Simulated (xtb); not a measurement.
xtb 6.7.1, GFN1-xTB: Mo(O)2(thd)2, 67 atoms. The geometry is a generated start, not checked to be a minimum at this level.

```
Item                                                                                                            Value
------------------------  -------------------------------------------------------------------------------------------
method                                                                                                       GFN1-xTB
--acc                                                                                                     1 (default)
--etemp (K)                                                                                             300 (default)
detailed input (--input)  none: ANC optimiser, Lindh (1995) Hessian, microcycle=20, maxdispl=1.0, hlow=0.01 (default)
basis functions                                                                                                   198
valence electrons                                                                                                 168
```

Charge 0 and multiplicity 1 are set for this test and not shown to be the ground state.

The structure is relaxed from this start with --opt LEVEL for the levels crude, sloppy, loose, lax, normal, tight, vtight, extreme, once each. Up to the end of the extreme run atoms move by at most 1.2 Å along an axis.

### Question
Choose the cheapest level whose final energy lies within 5 meV of that of extreme.

### Answer
normal: 61 cycles against 122, ending 1.1 meV above.

```tsv
level	cycles	energy above the extreme run (meV)	gradient norm (eV/Å)
crude	6	75	0.23
sloppy	6	75	0.23
loose	20	35	0.15
lax	24	32	0.099
normal	61	1.1	0.023
tight	68	0.71	0.0064
vtight	94	0.14	0.0030
extreme	122	—	0.0020
```
